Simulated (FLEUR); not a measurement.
How far to go with the basis cutoff: Lu (P-3m1, 2 atoms in the cell)

```xyz
2
Lattice="1.7412 -3.0159 0.0000 1.7412 3.0159 0.0000 0.0000 0.0000 5.5222" Properties=species:S:1:pos:R:3 pbc="T T T"
Lu     1.7412     1.0053     1.4306
Lu     1.7412    -1.0053     4.1417
```

Computed with FLEUR with PBE, all-electron FLAPW (FLEUR), scalar-relativistic valence.

Base settings: Kmax = 3.8 1/bohr; GmaxXC = 13.3 1/bohr; xcFunctional = pbe; jspins = 1; l_soc = F; mode = hist; fermiSmearingEnergy = 0.00367493 Htr; mesh (inpgen div1-3) = 4 4 2; inpgen gamma flag = true; Gmax = 13.3 1/bohr.

Moved along: Gmax, GmaxXC.

The second cell is the first with its lattice scaled by 0.98.

The mesh stays at the base's, so the ladder's end is converged at best in this setting alone.

Only quantities that move along the ladder and can be compared are tabulated.

Core times come from one kind of shared machine, to one figure; runs under 30 s give none.

The starting cell has typed, rounded lattice constants, without a prior relaxation at this level. Its lattice was rescaled by up to half a per cent. One atom was moved a little off its site on purpose. Values depend on the basis (sphere radii, cutoffs, local orbitals), which need not be converged.

```tsv
Kmax	free energy less the last step's (meV/atom)	energy of the compressed cell less the first (meV/atom)	largest difference of a force vector from the last step's (eV/Å)	core time / last (rough)
2.25 1/bohr	11336.79	-630.92	0.698	–
2.4 1/bohr	6142.85	-99.97	0.085	–
2.55 1/bohr	3145.32	-107.47	0.203	–
2.69 1/bohr	1836.98	72.97	0.013	–
2.82 1/bohr	1102.60	48.76	0.052	–
2.94 1/bohr	679.44	42.49	0.039	–
3.18 1/bohr	276.55	16.89	0.000	–
3.4 1/bohr	112.31	31.69	0.005	–
3.6 1/bohr	52.54	29.09	0.002	0.4
3.8 1/bohr	24.77	29.38	0.000	0.4
3.99 1/bohr	12.13	29.64	0.000	–
4.16 1/bohr	6.40	29.73	0.000	0.5
4.42 1/bohr	2.38	29.77	0.000	0.5
4.65 1/bohr	0.89	29.75	0.000	0.6
5.03 1/bohr	0.00	29.71	0.000	1
```

Coarsest Kmax that holds the forces within 0.005 eV/Å of the last step, with all finer ones: 3.18 1/bohr; the step before is off by 0.039 eV/Å.

Coarsest Kmax that holds the free energy within 2 meV/atom of the last step, with all finer ones: 4.65 1/bohr; the step before is off by 2.4 meV/atom.

Coarsest Kmax that holds the energy of the compressed cell less the first within 0.5 meV/atom of the last step, with all finer ones: 3.8 1/bohr, at about 0.4 of the last step's time; the step before is off by 0.63 meV/atom.

The energy difference between the two cells stays within 1 meV/atom of the last step's from 3.6 1/bohr on, the total only from 4.65 1/bohr on: much of the error is common to both cells and cancels.
